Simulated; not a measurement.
Adsorption energy and surface dipole of H on the 1x1 (111) surface of ScAl3 (cut with top plane 3 Al + Sc), one in a 1x1 cell, started at the site 'bridge Al-Al (span 2.9 Å)', worked from the runs' numbers; total energies count from the potentials' own zero.

Host crystal: ScAl3, a metal or without a clear band gap (PBE).

All values below come from PBE (plane waves to 420 eV, PAW).

Model: 17-atom slab, 7.4 Å thick at the start under the adsorbate (thin: gaps and levels are the slab's own), 6x6x1 mesh, Fermi-Dirac 0.1 eV, dipole correction, 8 atoms held, the rest relaxed; held to the start's symmetry, so lower structures may exist; no spin, no spin-orbit, no U, no dispersion correction. At the end H has left the bridge for a threefold hollow, bonded to two Al (1.90 Å) and one Sc (2.04 Å). In PBE it is, or lies within 0.03 eV of, the lowest of the starts that converged.

| quantity | value |
|---|---|
| slab with the adsorbate | -15012.243 eV |
| clean slab, same cell and mesh | -14996.012 eV |
| reference, ½ H2(g) | -15.872 eV |
| area of the cell | 29.20 Å² |
| change of the step from the bottom to the top vacuum level | -0.167 eV |

Q: What is the adsorption energy against this reference?

A: E(slab + adsorbate) − E(slab) − E(reference) = -0.36 eV, so in this state the adsorbate is more stable than in the reference, at a coverage of 3.42 a nm².

Q: What dipole does adsorption add to the slab along the outward normal (Helmholtz relation, ε₀ = 0.005526 e/(V·Å))?

A: p = −ε₀·A·ΔV = 0.027 e·Å = 0.13 D; its positive end points to the vacuum, which lowers the vacuum level.
